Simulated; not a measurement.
Related cells compared by their work function (top / bottom face where they differ).

Cell A: a slab of Mo (bcc, Im-3m) cut along (110), 8 atoms, oblique cell of 3.16 × 2.74 Å (7.1 Å²), symmetry Cmme within 0.02 Å, 15.5 Å thick under 16 Å of vacuum, in-plane vectors held at the crystal's; planes from bottom to top: Mo × 8; all atoms within 0.5 Å of the crystal's sites, in a cell too small to show a reconstruction; spin state with PBE: run without spin, k-point mesh 18×21×1.
```
CELL_PARAMETERS angstrom
      3.16112     0.00000     0.00000
      1.58056     2.23525     0.00000
      0.00000     0.00000    31.64672
ATOMIC_POSITIONS crystal
  Mo 0.50000 0.00000 0.25559
  Mo 0.00000 0.00000 0.32298
  Mo 0.50000 0.00000 0.39401
  Mo 0.00000 0.00000 0.46467
  Mo 0.50000 0.00000 0.53533
  Mo 0.00000 0.00000 0.60599
  Mo 0.50000 0.00000 0.67702
  Mo 0.00000 0.00000 0.74441
```

Cell B: a slab of Mo (bcc, Im-3m) cut along (110), 9 atoms, oblique cell of 3.16 × 2.74 Å (7.1 Å²), symmetry Cm within 0.02 Å, 16.6 Å thick under 16 Å of vacuum, in-plane vectors held at the crystal's; planes from bottom to top: Mo × 8 | H; added, foreign or displaced atoms, above the top plane: H bound to 3 Mo at 1.91–2.02 Å; spin state with PBE: run without spin, k-point mesh 18×21×1.
```
CELL_PARAMETERS angstrom
      3.16112     0.00000     0.00000
      1.58056     2.23525     0.00000
      0.00000     0.00000    32.47400
ATOMIC_POSITIONS crystal
  Mo 0.49962 0.00070 0.24830
  Mo 0.99968 0.00059 0.31390
  Mo 0.49966 0.00063 0.38308
  Mo 0.99972 0.00053 0.45199
  Mo 0.49935 0.00129 0.52081
  Mo 0.99933 0.00136 0.58967
  Mo 0.50131 0.99744 0.65862
  Mo 0.01165 0.97677 0.72621
  H  0.36469 0.27071 0.75917
```

Plane-wave PAW calculations with the program, its PAW set soft_1, cutoff 420 eV, 500 eV for r2SCAN. The structures are at rest with PBE, within the held lattices; other levels are single points on them. Neutral cells; Fermi-Dirac smearing of at most 0.10 eV in the solids, energies taken to zero width. The lattices are those relaxed with PBE, so at other levels the solids can be strained, which adds to the spread. No structure search was made; lower ones may exist. Values are for these cell sizes. The runs are scalar-relativistic, without spin-orbit coupling. A dispersion term ran beside these levels; it doesn't touch the electrons. Vacuum level less Fermi level; the slabs are metallic.

**Question.** What does r2SCAN give for the work function (top / bottom face where they differ) of each cell (eV)?

**Answer.** 
| cell | r2SCAN |
|---|---|
| A | 4.59 |
| B | 4.61 / 4.57 |

With r2SCAN the top face's value differs by no more than 0.02 eV between the cells.

**Question.** How do the other levels compare?

**Answer.** 
```
cell          PBE
----  -----------
A            4.55
B     4.61 / 4.54
```

With PBE the top face's value of B exceeds that of A by 0.06 eV.
